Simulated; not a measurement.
This input is the reference run, BaTe in the rock salt structure (space group Fm-3m, No. 225), computed with PBEsol, no spin-orbit coupling:

Input:
```yaml
crystal:
  lattice:
    - [0, 3.4706948986, 3.4706948986]
    - [3.4706948986, 0, 3.4706948986]
    - [3.4706948986, 3.4706948986, 0]
  atoms:
    - { symbol: Ba, position: [0, 0, 0] }
    - { symbol: Te, position: [0.5, 0.5, 0.5] }
basis: { ecutwfc: 420, ecutrho_ratio: 4, xc_grid: 2, fft_grid_basis: typed }
kpoints: { mp_grid: { grid: [8, 8, 8] } }
hamiltonian:
  xc: pbesol
  dispersion: none
  pseudopotentials: { kind: paw }
scf: { occupations: { method: fermi_dirac, width: 0.05 }, convergence: { dr2_threshold: 0.0000000002 } }
output: { forces: true, stress: true }
checkpoint: { write: state.ck, write_every: 1000 }
```

Q: Write the input for this change: biaxial strain −1.50 %, plane normal [001], relaxed out of plane (Cartesian); in-plane vectors clamped, the third vector and the atoms free.

A: 
Input:
```yaml
crystal:
  lattice:
    - [4.8346792395, 0, 0]
    - [0, 4.8346792395, 0]
    - [2.4173396198, -2.4173396198, 3.4967251103]
  atoms:
    - { symbol: Ba, position: [0, 0, 0] }
    - { symbol: Te, position: [0.5, 0.5, 1] }
basis: { ecutwfc: 420, ecutrho_ratio: 4, xc_grid: 2, fft_grid_basis: typed }
kpoints: { mp_grid: { grid: [8, 8, 8] } }
hamiltonian:
  xc: pbesol
  dispersion: none
  pseudopotentials: { kind: paw }
scf: { occupations: { method: fermi_dirac, width: 0.05 } }
relax: { f_tol: 0.005, max_steps: 50, cell: { stress_tol: 0.01, fix: [a, b, gamma] } }
output: { forces: true, stress: true }
checkpoint: { write: state.ck, write_every: 1000 }
```
This is the input that was run; other choices of cell and start would serve too.

No phonon test of stability was made.
